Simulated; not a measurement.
The structure below was relaxed with DFT with PBE-D3(BJ), PAW potentials and a 420 eV plane-wave cutoff, no spin-orbit coupling.

```
CELL_PARAMETERS angstrom
     10.65989     0.00000     0.00000
      0.00000     3.68076     0.00000
      0.00000     0.00000     4.35673
ATOMIC_POSITIONS crystal
  Ge 0.62455 0.25000 0.13500
  S  0.65066 0.75000 0.50492
  S  0.84934 0.25000 0.00492
  Ge 0.87545 0.75000 0.63500
  Ge 0.12455 0.25000 0.36500
  S  0.15066 0.75000 0.99508
  S  0.34934 0.25000 0.49508
  Ge 0.37545 0.75000 0.86500
```

Q: Find the space group and the Wyckoff positions.

A: Space group Pnma (No. 62); a = 10.6599 Å, b = 3.6808 Å, c = 4.3567 Å, α = β = γ = 90.00°

```
atom  site  symmetry       x       y       z
----  ----  --------  ------  ------  ------
Ge      4c       .m.  0.1245  0.2500  0.3650
S       4c       .m.  0.3493  0.2500  0.4951
```

Relaxations can't break the symmetry they start with, and stability was not tested. The D3 term's C6 switches between coordination references near this geometry, which can add small steps to energies.
